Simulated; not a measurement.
Relaxation of the outer planes of the (311) surface of bcc Na in its 1x1 cell, outermost plane spacing 0.63 Å in the ideal cut.

Computed with PBE (plane waves to 420 eV, PAW).

Slab: 17 atoms, 10.1 Å thick at the start (thin: spacings deeper in change by as much as the outermost or more, so no bulk-like middle is left and the relaxations below are this slab's own, not those of a thick crystal's surface); k 7x4x1, smearing 0.1 eV, dipole-corrected; all atoms relaxed; held to the part of the start's symmetry that mesh and held atoms allow; no spin, no spin-orbit, no U.

```
plane  atoms  bulk spacing to the next (Å)  relaxed spacing (Å)  change (%)  rumpling (Å)
-----  -----  ----------------------------  -------------------  ----------  ------------
1         Na                         0.633                0.441       -30.3          0.00
2         Na                         0.633                0.692         9.3          0.00
```
